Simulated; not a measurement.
Data:

A slab with vacuum along the third vector:

```xyz
9
Lattice="3.1715 0.0000 0.0000 -1.5858 2.7466 0.0000 0.0000 0.0000 26.5000" Properties=species:S:1:pos:R:3 pbc="T T T"
C      1.5858     0.9155     8.2679
Nb     0.0000     1.8311     9.2727
C      0.0000     0.0000    10.7095
Nb     1.5858     0.9155    11.9315
C      0.0000     1.8311    13.2500
Nb     0.0000     0.0000    14.5685
C      1.5858     0.9155    15.7905
Nb     0.0000     1.8311    17.2273
C      0.0000     0.0000    18.2321
```

Slab: 9 atoms, C5Nb4, 10.4 Å thick at the start (thin: gaps and levels are the slab's own); k 14x14x1, smearing 0.1 eV, dipole-corrected; all atoms relaxed; start symmetry kept, larger cells not searched; no spin, no spin-orbit, no U.

Task: Predict the work function of the top face from PBE.

Result: 6.96 eV
